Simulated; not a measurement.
Functionals compared on a constructed model of the (111)B surface of 3C silicon carbide, C-terminated, (√3x√3)R30° B adatom at H3 (bottom of the slab: 3 H on 3 bottom sites), in the program (plane waves, PAW). The structure was relaxed with PBE; the other rows are single points on it. Cutoff 420 eV (500 eV for r2SCAN). HSE06 used the coarser mesh 4x4x1.

Model: 28-atom slab, 10.6 Å thick at the start with caps and adatoms (thin: gaps and levels are the slab's own), 6x6x1 mesh, Fermi-Dirac 0.025 eV, dipole correction, 6 atoms held, the rest relaxed; symmetry of the start imposed; no spin, no spin-orbit, no U. It is one candidate, not shown to be the stable structure of the face. These notes are the PBE run's.

```json
[
 {"functional": "PBE", "gap of the slab on its k-mesh (eV)": "1.66", "highest filled level below the top vacuum level (eV)": "6.32", "rough cost of the single point": "–"},
 {"functional": "r2SCAN", "gap of the slab on its k-mesh (eV)": "(withheld)", "highest filled level below the top vacuum level (eV)": "(withheld)", "rough cost of the single point": "roughly 70 core-seconds"}
]
```

Problem. What belongs in the gaps?

Solution. 
- r2SCAN, gap of the slab on its k-mesh (eV): 1.99
- r2SCAN, highest filled level below the top vacuum level (eV): 6.53

The program is an electronic-structure code.
